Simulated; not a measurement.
Input and output of a relaxation of cell and atoms for InSe (R3m, 4 atoms in the cell).

Method: PBEsol, default PAW files made with PBE (plane waves).

The change in words: atoms on their sites; basis.ecutwfc: 420 eV → 250 eV; relax: default → cell and atoms. Reference geometry:
```
CELL_PARAMETERS angstrom
      2.01323     1.16234     8.56548
     -2.01323     1.16234     8.56548
      0.00000    -2.32468     8.56548
ATOMIC_POSITIONS crystal
  In 0.11230 0.11230 0.11230
  In 0.00183 0.00183 0.00183
  Se 0.61971 0.61971 0.61971
  Se 0.82581 0.82581 0.82581
```

Reference input (self-consistent single point, DFT, PBEsol, plane waves, default PAW files made with PBE): basis.ecutwfc = 420 eV; kpoints.mp_grid.grid = 5 5 5; hamiltonian.xc = pbesol; hamiltonian.pseudopotentials = {kind: paw} (the program's default PAW files); scf.occupations.method = fixed. This run's input differs from it in these lines:

Input:
```diff
@@ -6,3 +6,3 @@
   atoms:
-    - { symbol: In, position: [0.11229600, 0.11229600, 0.11229600] }
+    - { symbol: In, position: [0.11035000, 0.11035000, 0.11035000] }
     - { symbol: In, position: [0.00183000, 0.00183000, 0.00183000] }
@@ -11,3 +11,3 @@
 basis:
-  ecutwfc: 420.0
+  ecutwfc: 250.0
 kpoints:
@@ -22,2 +22,4 @@
     method: fixed
+relax:
+  cell: {}
 output:
```

Output, abridged:

```
   [... SCF lines of the steps left out ...]
relax step   1: F+E_penalty+E_count = -21898.43567687 eV  Δ(F+E_penalty+E_count) = +0.000e0 eV  max|allowed force component| = 9.372e-2 eV/Å  Δτ_max = 0.0000 Å  P = +0.121 GPa  Ω = 120.262 Å³  (8 SCF iters, dr2 threshold 1.00e-7 eV, accepted)
relax step   2: F+E_penalty+E_count = -21898.80490036 eV  Δ(F+E_penalty+E_count) = -3.692e-1 eV  max|allowed force component| = 1.391e-1 eV/Å  Δτ_max = 0.0936 Å  P = +2.784 GPa  Ω = 118.002 Å³  energy of the carried Pulay correction = +3.963e-1 eV  [...]
   [... lines left out ...]
relax step  62: F+E_penalty+E_count = -21898.42780005 eV  Δ(F+E_penalty+E_count) = -5.204e-3 eV  max|allowed force component| = 7.119e-4 eV/Å  Δτ_max = 0.0006 Å  P = -0.003 GPa  Ω = 117.810 Å³  energy of the carried Pulay correction = +5.197e-3 eV  [...]
relax step  63: F+E_penalty+E_count = -21898.41789582 eV  Δ(F+E_penalty+E_count) = +9.904e-3 eV  max|allowed force component| = 1.334e-3 eV/Å  Δτ_max = 0.0000 Å  P = -0.012 GPa  Ω = 117.810 Å³  stress off target by 4.32e-2 GPa  SCF on the basis [...]
basis re-selected at this cell: Δ(F+E_penalty+E_count) = +9.904e-3 eV, ΔP = -0.009 GPa vs the last step
the relaxation is at rest under the 6 symmetry operations that the run kept from its start: a minimum is not shown …
Free energy (F): -21898.417896 eV
Internal energy: -21898.417896 eV  (E = F + TS)
E sigma→0 (E₀):  -21898.417896 eV
Fermi energy:    6.760647 eV
--- Forces (eV/Å), atoms counted from 1 ---
  atom   1  In     0.00000000     0.00000000    -0.00070300
  atom   2  In     0.00000000     0.00000000     0.00125345
   [... lines left out ...]
  cell:  # Å, volume = 117.8102 Å³
   [... lines left out ...]
  atoms:
    - { symbol: In, position: [0.11174014957074482, 0.11174014957074482, 0.11174014957074482] }
    - { symbol: In, position: [0.00048236091975921, 0.00048236091975921, 0.00048236091975921] }
    - { symbol: Se, position: [0.6168928167275387, 0.6168928167275387, 0.6168928167275387] }
    - { symbol: Se, position: [0.828584672781957, 0.828584672781957, 0.828584672781957] }
```

The run converged. 

Summary of the result:
- Free energy E − TS (on the zero of these files): -21898.4179 eV
- Top of the valence band (on the code's own zero): 6.76 eV
- Gap on the k-point mesh: 0.87 eV
- Pressure: -0.01 GPa
- Largest force (vector length): 0.001 eV/Å
- Final cell: a = 8.697 Å, b = 8.697 Å, c = 8.697 Å, α = 26.79°, β = 26.79°, γ = 26.79°
- Final volume per atom: 29.45 Å³
- Relaxation steps: 63

The starting cell comes from a database of computed structures (which also holds hypothetical and non-ambient phases and stackings), without a prior relaxation at this level. Its lattice was rescaled by up to half a per cent. The relaxation keeps the symmetry of its start, so its end need not be a minimum. The program's pressure includes its estimate of the finite-basis (Pulay) stress. Without the estimate this run gives -28.63 GPa. The cutoff lies below the one recommended for these files.

Cost on one core of a shared machine: roughly 3 min.
